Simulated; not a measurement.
A structure of fluorite-type CoSi2 (1 1 1) on cubic HfO2 (1 1 1) (film strained to the substrate, started from cuts of the bulks and a machine-learned relaxation; slabs Hf5O10 and Co3Si6, which can lie off the formulas; of A or B type as the cell shows) off equilibrium:

```yaml
crystal:
  lattice:
    - [3.60452, 0.00000, 0.05884]
    - [1.80226, 3.12160, -0.06714]
    - [-0.51061, -0.73755, 26.27404]
  atoms:
    - { symbol: Hf, position: [0.80517, 0.59648, 0.08346] }
    - { symbol: Hf, position: [0.11399, 0.98142, 0.19306] }
    - { symbol: Hf, position: [0.42386, 0.36490, 0.30365] }
    - { symbol: Hf, position: [0.73340, 0.75472, 0.41434] }
    - { symbol: Hf, position: [0.04042, 0.14726, 0.52408] }
    - { symbol: O, position: [0.48056, 0.24823, 0.05320] }
    - { symbol: O, position: [0.13358, 0.94281, 0.11051] }
    - { symbol: O, position: [0.78748, 0.63441, 0.16410] }
    - { symbol: O, position: [0.44188, 0.32769, 0.21939] }
    - { symbol: O, position: [0.09668, 0.02036, 0.27573] }
    - { symbol: O, position: [0.75142, 0.71391, 0.33100] }
    - { symbol: O, position: [0.40576, 0.40877, 0.38749] }
    - { symbol: O, position: [0.05999, 0.10403, 0.44302] }
    - { symbol: O, position: [0.71422, 0.80112, 0.49651] }
    - { symbol: O, position: [0.36794, 0.49919, 0.55413] }
    - { symbol: Co, position: [0.64073, 0.01399, 0.67802] }
    - { symbol: Co, position: [0.92743, 0.44752, 0.80478] }
    - { symbol: Co, position: [0.21155, 0.85913, 0.93151] }
    - { symbol: Si, position: [0.31802, 0.65483, 0.64658] }
    - { symbol: Si, position: [0.96201, 0.37580, 0.71541] }
    - { symbol: Si, position: [0.60965, 0.08336, 0.76691] }
    - { symbol: Si, position: [0.24455, 0.80729, 0.84276] }
    - { symbol: Si, position: [0.89223, 0.50520, 0.89418] }
    - { symbol: Si, position: [0.53660, 0.20755, 0.96269] }
```

Method: PBE (plane waves to 420 eV, PAW). Scalar-relativistic, without spin–orbit coupling; the runs are not spin-polarised. Its k-point mesh 10×10×1, Fermi–Dirac width 0.05 eV.

What forces act on the atoms (eV/Å, in the order given), and what is the pressure?


```tsv
atom	Fx	Fy	Fz
Hf1	-0.011	-0.030	-0.607
Hf2	0.025	-0.017	-0.666
Hf3	0.027	0.041	-0.040
Hf4	-0.001	0.050	0.620
Hf5	-0.019	-0.037	0.589
O6	0.024	0.002	0.214
O7	0.006	-0.005	0.112
O8	0.004	0.009	0.271
O9	-0.003	0.001	0.285
O10	-0.004	0.005	0.191
O11	-0.001	0.004	-0.103
O12	0.005	0.003	-0.249
O13	0.012	0.017	-0.274
O14	-0.002	0.018	-0.081
O15	-0.014	0.048	-0.322
Co16	0.004	-0.056	-0.119
Co17	-0.054	-0.097	-0.018
Co18	0.059	-0.062	0.037
Si19	0.025	0.296	0.183
Si20	-0.031	-0.051	-0.346
Si21	-0.062	0.063	0.509
Si22	0.015	-0.136	-0.518
Si23	-0.054	-0.060	0.332
Si24	0.050	-0.005	0.000
```

Pressure: 1.36 GPa.
